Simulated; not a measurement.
**Cs2AgBiBr6, response to strain**

Start from Cs2AgBiBr6 (space group Fm-3m, No. 225; a = 11.477 Å). Axes: x, y, z lie along the cube axes.

Strains are applied to the cell and any free atomic positions relax; under biaxial strain the out-of-plane vector relaxes too.

Levels (PAW, earlier PAW set): PBE (420 eV, no SOC); r2SCAN (500 eV, no spin-orbit coupling).

The base cell above is that of PBE; each level relaxes its own structures.

| case | shift of the gap caused by the change, PBE | shift of the gap caused by the change, r2SCAN |
|---|---|---|
| biaxial strain −4.07 %, plane normal [001], relaxed out of plane | -0.29 eV | -0.31 eV |
| biaxial strain −0.96 %, plane normal [110], relaxed out of plane | -0.07 eV | -0.08 eV |
| isotropic strain −3.34 % | -0.17 eV | -0.20 eV |
| uniaxial strain ε_yy = −0.57 % | -0.03 eV | -0.04 eV |
| uniaxial strain ε_zz = −3.52 % | -0.20 eV | -0.22 eV |
| uniaxial strain ε_zz = +0.39 % | 0.00 eV | 0.00 eV |
| strain tensor (xx, yy, zz, yz, xz, xy) = (+1.88, +1.91, +0.97, +0.44, −1.18, −0.85) % | +0.02 eV | +0.03 eV |
| strain tensor (xx, yy, zz, yz, xz, xy) = (+1.71, +0.72, −1.30, −0.90, −0.90, +0.93) % | -0.09 eV | -0.10 eV |

The two levels differ by at most about 0.03 eV. They put the cases in the same order.

With Bi present, leaving out spin-orbit coupling can change the band edges. Whether these cells are dynamically stable was not tested.
